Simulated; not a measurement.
fcc Al (0 0 1) on tetragonal BaTiO3 (0 0 1) (film strained to the substrate, faces as cut)

A periodic stack without vacuum, fcc Al (0 0 1) on tetragonal BaTiO3 (0 0 1) (film strained to the substrate, faces as cut): substrate slab Ba4Ti4O12, film Al12, surface cells [[0, 1], [-1, 0]] and [[0, -1], [2, 1]], film strained by -1.4 and -1.4 %, faces OTi/BaO and Al/Al as cut (like faces can put a slab off its formula).

The start was prepared with a machine-learned potential, and the result is one local minimum, with the in-plane cell held and forces under 0.04 eV/Å; the film can end far from its bulk form.

The numbers are results of PBE (plane waves to 420 eV, PAW), not measurements. No spin–orbit coupling; the runs are not spin-polarised; PBE gaps are too small against experiment. Its k-point mesh 8×8×1, Fermi–Dirac width 0.05 eV.

The interface area comes out as 15.9 Å² and the period is 30.58 Å. The gaps between the outermost planes at the two interfaces comes out as 3.35 and 1.90 Å and the Al–Ti contacts across the interfaces within 1.22 times the sum of covalent radii is 4, mean 2.97 Å. The Al–Ba contacts across the interfaces within 1.22 times the sum of covalent radii is 4, mean 3.90 Å. The Al–O contacts across the interfaces within 1.22 times the sum of covalent radii is 2, mean 1.90 Å.

```
CELL_PARAMETERS angstrom
      3.98536    -0.00045    -0.06752
     -0.00082     3.98469    -0.09838
     -1.50702     0.91284    30.59841
ATOMIC_POSITIONS crystal
  Ba 0.93789 0.89568 0.11220
  Ti 0.40178 0.39925 0.04351
  O  0.43310 0.39564 0.10282
  O  0.39615 0.89874 0.03376
  O  0.89713 0.39928 0.03374
  Ba 0.00955 0.89058 0.24932
  Ti 0.47413 0.39407 0.18211
  O  0.50443 0.39123 0.24117
  O  0.47030 0.89357 0.17445
  O  0.97009 0.39297 0.17445
  Ba 0.08148 0.88581 0.38620
  Ti 0.55011 0.38657 0.31982
  O  0.57666 0.38636 0.37901
  O  0.54088 0.88970 0.31296
  O  0.04092 0.38904 0.31296
  Ba 0.15045 0.88411 0.52381
  Ti 0.61905 0.38423 0.45747
  O  0.64738 0.38214 0.51610
  O  0.61351 0.88401 0.45145
  O  0.11420 0.38423 0.45145
  Al 0.72683 0.41095 0.70080
  Al 0.22699 0.91081 0.70110
  Al 0.19311 0.41012 0.63338
  Al 0.69360 0.91066 0.63371
  Al 0.79565 0.40943 0.83612
  Al 0.29569 0.90961 0.83621
  Al 0.26104 0.41148 0.76845
  Al 0.76132 0.91136 0.76898
  Al 0.86376 0.40284 0.97155
  Al 0.36427 0.90346 0.97158
  Al 0.32955 0.40725 0.90293
  Al 0.83160 0.90720 0.90677
```
